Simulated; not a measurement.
NiBr2 (R-3m, No. 166)

Method: PBE (plane waves, PAW).

Settings: plane-wave cutoff 520 eV, spin-polarised start, scalar-relativistic PAW data made under PBE.

Cell: relaxed at this level.

```
Property                Value
-------------------  --------
lattice parameter a   3.689 Å
c axis length        21.192 Å
```

Note: the magnetic order was assumed, not searched for or taken from measurement; the cell is over a tenth larger than the published one (another phase or state, or a fault of the published cell, is possible); the cell has widely spaced layers and the level no dispersion term, so their spacing and the moduli can rest on weak binding.

Static lattice: no zero-point or thermal effects.

The result took very roughly 11 core-minutes.
